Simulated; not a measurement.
# Defect calculation: V_Ru+Sc_Ru in hcp Ru

Level of theory: PBE, PAW (plane waves to 420 eV). Set-up: 48-site cell; 4×4×4 shifted k-points; start: the Ru site; Ru 2.72 Å away; not converged in cell size; the relaxation kept the symmetry of the starting site; relaxed from one start, so a lower configuration may exist; flagged in the runs: a host that isn't quite at rest in this cell.

Neighbours after relaxation, in Å: of the emptied site: Sc 2.49, then several Ru from 2.6 on; of the Sc atom: Ru 2.66, Ru 2.66, Ru 2.70, Ru 2.72, Ru 2.72, Ru 2.73, Ru 2.82, Ru 2.82 (the shell may go on).

Formation energies E_f are those of the neutral cell. Chemical conditions: host crystal and elements as references (Δμ(Ru) = 0.00 eV, Δμ(Sc) = 0.00 eV; Sc taken from its element, since no compound that bounds it was computed at this level; only phases computed here count, gases as isolated molecules at 0 K). Reference phases: Ru: hcp Ru, Sc: hcp Sc.

The name describes the start; the neighbours show where the atoms ended.

```csv
charge,moment (μB),largest move off a lattice site (Å),"E_f, host crystal and elements as references (eV)"
0,not spin-polarised,0.23,2.21
```

Flagged in the runs: a host that isn't quite at rest in this cell.

All states together cost about 40 core-minutes (a rough figure).
